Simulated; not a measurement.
Starting geometry of a relaxation of a model of amorphous Ge$_{19}$Se$_{36}$O$_{2}$, as a machine-learned potential (CHGNet) left it. It is a model cell: composition and starting density were chosen by hand, and all elements were melted together.

```
Ge19O2Se36
1.0
   11.85844     0.00000     0.00000
    0.00000    11.85844     0.00000
    0.00000     0.00000    11.85844
Ge Se O
19 36 2
Direct
  0.71835   0.20331   0.84921
  0.27670   0.17668   0.44253
  0.71707   0.35117   0.05771
  0.97287   0.25610   0.90147
  0.59942   0.06549   0.46934
  0.22227   0.45775   0.97200
  0.85010   0.52083   0.71140
  0.33686   0.90823   0.64144
  0.03266   0.93642   0.98323
  0.86604   0.85708   0.43659
  0.03206   0.99980   0.67711
  0.42529   0.70336   0.87770
  0.38054   0.19019   0.14150
  0.67623   0.63155   0.08287
  0.87995   0.24104   0.50918
  0.73642   0.60465   0.46630
  0.44023   0.61077   0.58707
  0.01951   0.51274   0.40589
  0.68720   0.95289   0.69114
  0.80485   0.08057   0.39013
  0.65534   0.39581   0.86669
  0.56149   0.62668   0.74925
  0.79858   0.89274   0.90885
  0.68667   0.15006   0.04494
  0.27209   0.72852   0.58029
  0.03397   0.83722   0.80803
  0.55026   0.66704   0.42632
  0.09309   0.13357   0.00474
  0.63785   0.47038   0.19923
  0.86442   0.91312   0.09593
  0.12756   0.55321   0.12988
  0.21110   0.21539   0.25533
  0.36786   0.42025   0.61656
  0.93383   0.34349   0.34050
  0.91780   0.38181   0.05196
  0.72579   0.42531   0.55975
  0.38480   0.34452   0.99056
  0.79576   0.63539   0.92812
  0.03425   0.54013   0.60132
  0.59976   0.80699   0.14753
  0.11609   0.20127   0.55588
  0.80995   0.73121   0.60879
  0.19852   0.89961   0.10639
  0.20617   0.50448   0.30337
  0.88380   0.64743   0.32202
  0.05344   0.90511   0.49240
  0.22942   0.05074   0.73056
  0.46898   0.89230   0.79883
  0.11875   0.36714   0.81690
  0.45017   0.68310   0.08724
  0.59154   0.15155   0.70422
  0.36805   0.98962   0.45037
  0.24043   0.63296   0.85814
  0.43053   0.31299   0.46302
  0.34416   0.01055   0.03264
  0.63139   0.93631   0.54770
  0.86579   0.19693   0.81045
```

Method: PBE-D3(BJ), scalar-relativistic without spin-orbit coupling (plane waves to 420 eV, PAW). Sampling: one k-point at (1/4, 1/4, 1/4); Fermi-Dirac width 0.05 eV; no spin polarisation. The cell may change its volume and shape.

Cut-offs for bonds: Ge-Ge 2.81 Å, Ge-Se 2.81 Å, Ge-O 2.23 Å, Se-Se 2.81 Å, Se-O 2.23 Å, O-O 1.58 Å. Two cations that share two anions don't count as bonded, nor two that share one unless they lie closer than Ge-Ge 2.57 Å, Ge-Se 2.57 Å, Se-Se 2.57 Å.

What does the relaxation do?

The energy falls by 120 meV/atom in 32 steps, and the largest force component goes from 1.16 to 0.028 eV/Å. The run converged. The volume changes by -6.5 %, to 1559.9 Å³ (the energy change holds a step of up to some meV/atom where a fresh plane-wave basis is taken at the new cell). Stress components of up to 0.0 GPa stay. Mean coordination at one set of cut-offs (metal atoms count anions alone where O, N, F or Cl are present): Ge 3.42 to 3.58, Se 1.97 to 2.17, O 2.00 to 2.00.

How do the atoms move (Å, apart from the cell's own change and a common shift)?


```tsv
atom	dx	dy	dz
Se20	0.29	0.02	2.28
Se35	-0.01	-1.22	0.73
Ge10	0.65	1.20	0.14
Se53	-0.08	-0.66	-1.04
Ge19	-0.97	-0.54	0.50
Se43	0.49	-0.14	1.08
Ge7	0.83	0.73	-0.40
Se26	0.78	-0.12	0.83
Se46	0.27	-0.29	1.07
Ge15	0.30	0.55	0.89
Ge9	0.75	-0.16	0.75
Se40	-0.30	-0.53	-0.80
Se47	0.33	0.82	-0.42
Se48	-0.95	0.09	-0.02
Ge11	0.23	0.18	0.87
Se31	0.18	0.07	-0.88
Se39	0.27	-0.04	-0.86
Se44	-0.69	0.32	-0.48
Se49	-0.89	0.00	-0.11
Ge18	-0.56	-0.26	-0.64
Ge8	-0.63	0.31	-0.49
Se34	-0.63	-0.41	0.34
Ge2	0.09	0.55	-0.59
Se54	0.11	0.60	-0.52
Se50	-0.56	-0.38	-0.36
O57	-0.26	-0.52	0.48
Se28	0.52	-0.21	-0.49
Se24	-0.67	-0.31	-0.06
Se42	0.04	0.54	-0.50
Se36	0.22	0.52	0.44
Se45	-0.51	0.10	-0.48
Se55	0.34	-0.16	0.59
Se29	-0.22	-0.61	-0.26
Se32	-0.15	0.13	-0.65
O56	-0.57	-0.11	0.34
Se21	0.67	0.07	-0.02
Se37	-0.10	-0.36	-0.56
Se25	0.17	0.07	-0.64
Se23	0.13	-0.36	0.53
Ge6	-0.16	-0.44	-0.45
Se38	0.49	0.22	0.36
Se30	0.55	0.07	0.29
Ge4	-0.18	-0.42	0.40
Se52	0.01	0.54	-0.27
Ge12	-0.42	-0.22	-0.36
Se41	0.37	0.29	-0.26
Se27	-0.11	0.18	-0.49
Ge14	0.33	-0.26	0.29
Ge3	0.08	-0.47	0.05
Se33	0.42	0.00	-0.23
Ge5	0.13	0.13	0.39
Ge16	-0.13	0.37	-0.14
Ge17	0.12	0.20	-0.26
Se51	-0.30	0.05	0.00
Se22	-0.07	0.23	0.01
Ge13	0.18	0.15	0.07
Ge1	-0.22	-0.08	0.01
```
